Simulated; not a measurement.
The parent structure is an 18-atom supercell of WSi2 (space group I4/mmm, No. 139; a = 3.229 Å, c = 7.867 Å) at its relaxed geometry.

(Cell as relaxed with PBE.)

Levels (PAW): PBE (420 eV, scalar-relativistic without spin-orbit coupling); PBEsol (420 eV, no SOC).

Each level relaxes its own structure.

Modification: one H atom is added in an open site, starting 1.70 Å from the nearest host atom, atoms relaxed at fixed cell, starting from a slightly rattled geometry.

```json
[
 {"quantity": "final site of the added atom", "PBE": "2 W at 1.86 Å (bent)", "PBEsol": "…"},
 {"quantity": "pressure", "PBE": "3.2 GPa", "PBEsol": "…"},
 {"quantity": "largest displacement of a host atom from its site in the perfect cell", "PBE": "0.15 Å", "PBEsol": "…"}
]
```

Question: Given the PBE results, estimate those of PBEsol.

Answer: 
- final site of the added atom, PBEsol: 2 W at 1.85 Å (bent)
- pressure, PBEsol: 3.3 GPa
- largest displacement of a host atom from its site in the perfect cell, PBEsol: 0.15 Å

They disagree on the final site of the added atom; the two agree on the largest displacement of a host atom from its site in the perfect cell. Neither level is exact; PBEsol is the comparison here, not a measurement.

The cell is small, so the values are those of an ordered compound at a high defect concentration; dilute-limit values will differ. The final runs are not spin-polarised.
